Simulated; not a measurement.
Base system: SnSe₂ in the CdI2 type structure (space group P-3m1, No. 164; a = 3.7936 Å, c = 5.7438 Å; layered, stacked along the Cartesian z axis). Axes: x lies along a and z along c of the hexagonal cell.

The values are results of PBEsol-D3(BJ), PAW, 420 eV (spin-orbit coupling left out), not measurements.

For the base:

| Quantity | Value |
|---|---|
| Band gap | zero |
| Gap character | absent |
| Pressure | 0.0 GPa |

One thing is altered: the cell is stretched by 2.50 % along z with no lateral relaxation, atoms relaxed at fixed cell.

Task: What happens to the energy relative to the base, band gap, gap character, pressure and largest internal atomic displacement?

Result: The energy grows by 1.8 meV/atom; the band gap changes from zero to 0.20 eV; the gap character goes from absent to indirect, K–Γ (79 % along) → k = (0, 0.400, 1/3) in the run's primitive reciprocal basis; the pressure (mean of the normal stresses, compression positive) goes from zero to -0.7 GPa; the largest internal atomic displacement amounts to 0.036 Å.

The cells carry an imposed strain or load. Whether these cells are dynamically stable was not tested. The final runs are not spin-polarised. Gaps under 0.05 eV, about the width of the smearing, are given as zero. The zero or small gap of SnSe2 can change with the level of theory.
